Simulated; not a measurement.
Reference: CaCd$_{2}$As$_{2}$ (P-3m1), PBEsol, rigid bands (plane waves, PAW, scalar-relativistic); geometry: cell and atoms relaxed with PBEsol.

CaCd₂As₂ is taken in the trigonal space group P-3m1 (No. 164), Pearson symbol hP5. Lattice parameters: a = 4.3709 Å, b = 4.3709 Å, c = 7.0824 Å, α = 90.00°, β = 90.00°, γ = 120.00°. Ca on 1a is surrounded by 6 As at 3.022 Å and 6 Cd at 3.620 Å. Cd on 2d has 3 As at 2.691 Å and 1 As at 2.825 Å and 3 Cd at 3.154 Å and 3 Ca at 3.620 Å. As on 2d is surrounded by 3 Cd at 2.691 Å and 1 Cd at 2.825 Å and 3 Ca at 3.022 Å. (Neighbours: up to the widest gap in distance over summed covalent radii, below 1.35, at either atom; far metal-metal contacts left out.)

| Property | Result |
|---|---|
| band gap | 0.28 eV |

### Question
Swap Ca for Sr, keeping the structure type. How do these values move?

### Answer
SrCd2As2 (P-3m1): volume per atom 23.4 to 25.0 Å³; band gap falls (0.28 eV to 0.20 eV).

Moves up to 5 % count as about the same. Spin-orbit coupling is left out.

Formula and space group known from diffraction (Crystallography Open Database), not checked to be the room-temperature form: CaCd2As2 (P-3m1). Computed structure with no diffraction record at hand here (it may be known, metastable or hypothetical): SrCd2As2 (P-3m1).
